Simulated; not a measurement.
**Pt, response to strain**

The parent structure is Pt in the fcc (Cu type) structure (space group Fm-3m, No. 225; a = 3.972 Å; relaxed with 0.1 eV smearing). Axes: x, y, z lie along the cube axes.

Strains are applied to the cell and any free atomic positions relax; under biaxial strain the out-of-plane vector relaxes too.

The values are results of PBE (plane waves to 420 eV, PAW, no SOC), earlier PAW set, not measurements.

Notes on the quantities. energy relative to the base: free energy F; pressure: mean of the normal stresses, compression positive.

```csv
variant,energy relative to the base,out-of-plane strain,pressure
base,0 meV/atom,–,0.0 GPa
"biaxial strain −4.58 %, plane normal [001], relaxed out of plane",(withheld),(withheld),(withheld)
"biaxial strain +0.22 %, plane normal [001], relaxed out of plane",+0.1 meV/atom,-0.31 %,-0.3 GPa
"biaxial strain +1.78 %, plane normal [001], relaxed out of plane",+5.9 meV/atom,-2.55 %,-2.1 GPa
"biaxial strain +2.32 %, plane normal [110], relaxed out of plane",+17 meV/atom,-2.18 %,-5.0 GPa
uniaxial strain ε_xx = −1.23 %,+2.3 meV/atom,–,3.2 GPa
```

**Question.** Fill in the withheld entries from the trend.

**Answer.** 
- biaxial strain −4.58 %, plane normal [001], relaxed out of plane, energy relative to the base: +60 meV/atom
- biaxial strain −4.58 %, plane normal [001], relaxed out of plane, out-of-plane strain: +6.51 %
- biaxial strain −4.58 %, plane normal [001], relaxed out of plane, pressure: 9.9 GPa

A biaxial case was relaxed in a doubled cell and then solved in the primitive one. Whether these cells are dynamically stable was not tested. The final runs are not spin-polarised. Pt lies near a magnetic instability that expansion can trigger; it was not tested.

The program is a first-principles code.
